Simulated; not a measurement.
**Mg2OsH6, response to strain**

The parent structure is Mg$_{2}$OsH$_{6}$ (space group Fm-3m, No. 225; a = 6.646 Å; a cell from a computed database, its experimental status unchecked). Axes: x, y, z lie along the cube axes.

Strains are applied to the cell and any free atomic positions relax.

The values are results of DFT with r2SCAN, PAW potentials and a 500 eV plane-wave cutoff, no spin-orbit coupling, earlier PAW set, not measurements.

Computed cases, in order: uniaxial strain ε_zz = −5.11 %; the unstrained base; uniaxial strain ε_zz = +0.40 %; uniaxial strain ε_zz = +0.82 %.

Q: Between which two neighbouring cases does the gap turn between direct and indirect?

A: Between uniaxial strain ε_zz = +0.40 % (3.81 eV, indirect, P → Γ–X (88 % along)) and uniaxial strain ε_zz = +0.82 % (3.79 eV, direct at X). The whole series: uniaxial strain ε_zz = −5.11 %: 3.79 eV, indirect, X → M; the unstrained base: 3.82 eV, indirect, W → Γ–X (88 % along); uniaxial strain ε_zz = +0.40 %: 3.81 eV, indirect, P → Γ–X (88 % along); uniaxial strain ε_zz = +0.82 %: 3.79 eV, direct at X.

Spin-orbit coupling, missing from the scalar runs, can matter with Os. No phonon test of stability was made. Labels are those of the standard path for the cell's own space group.
